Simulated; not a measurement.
# One hop of the Ru vacancy in SiRu (Pm-3m), neutral cell

Consider Ru vacancy in SiRu (Pm-3m), neutral cell. Level of theory: PBE, PAW (plane waves to 420 eV).

54-site cell at the relaxed PBE lattice, a 2×2×2 k-point mesh shifted by half a step, smearing 0.10 eV, spin-restricted, no finite-size correction. No zero-point or tunnelling terms. The host's phase is taken as given; its stability against other phases was not computed. Forms of the defect that were not tried may lie lower.

Barriers: single points on a 3×3×3 k-point mesh shifted by half a step at the bands' geometries (they differ from the bands' own by up to 0.53 eV, and are uncertain by about as much).

```json
[
 {"Route": "one Ru atom jumps into the vacancy from a nearby Ru site", "Start site over the lowest site run (eV)": "0.00", "Hop (Å)": "2.91", "Forward barrier (eV)": "3.61", "Backward barrier (eV)": "3.61", "Neighbours at the start": "4 Ru at 2.93, Ru at 2.96; 4 Si at 2.50, 4 Si at 2.57 Å", "Neighbours at the saddle": "4 Si at 2.31 Å", "Saddle order": "not checked, on a symmetry element", "Forward, on the band's own sampling (eV)": "3.08"}
]
```

Paths come from nudged elastic bands with a climbing image.  A band can be held on a symmetry element, so unchecked saddle points there may be too high.
